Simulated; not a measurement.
LiH: response to strain

The parent structure is LiH in the rock salt structure (space group Fm-3m, No. 225; a = 4.0075 Å). Axes: x, y, z lie along the cube axes.

Strains are applied to the cell and any free atomic positions relax; under biaxial strain the out-of-plane vector relaxes too; under stress the whole cell relaxes.

Computed with PBE, without spin-orbit coupling, earlier PAW set.

Notes on the quantities. energy relative to the base: free energy F.

| variant | electron mass | space group | energy relative to the base |
|---|---|---|---|
| base | 0.12 mₑ along k, 1.0 mₑ across (at X) | Fm-3m (No. 225) | 0 meV/atom |
| biaxial strain +1.80 %, plane normal [001], relaxed out of plane | 0.12 mₑ along k, 0.95 mₑ across (at X) | I4/mmm (No. 139) | +1.4 meV/atom |
| biaxial strain +1.90 %, plane normal [001], relaxed out of plane | 0.12 mₑ along k, 1.0 mₑ across (at X) | I4/mmm (No. 139) | +1.6 meV/atom |
| isotropic strain +1.76 % | 0.12 mₑ along k, 1.0 mₑ across (at X) | Fm-3m (No. 225) | +2.4 meV/atom |
| isotropic strain +3.85 % | 0.13 mₑ along k, 1.0 mₑ across (at X) | Fm-3m (No. 225) | +11 meV/atom |
| uniaxial strain ε_yy = −2.18 % | 0.12 mₑ along k, 1.0 mₑ across (at X) | I4/mmm (No. 139) | +1.1 meV/atom |
| uniaxial strain ε_yy = −0.84 % | 0.12 mₑ along k, 1.0 mₑ across (at X) | I4/mmm (No. 139) | +0.2 meV/atom |
| uniaxial stress, 5 GPa compression along x | 0.11 mₑ along k, 0.98 mₑ across (at X) | I4/mmm (No. 139) | +6.0 meV/atom |

The levels and masses belong to the bands next to the band gap. Effective masses come from finite differences of ±0.01 Å⁻¹. Along k means along the line from Γ to the band edge. Stability under load was not tested beyond the relaxation.
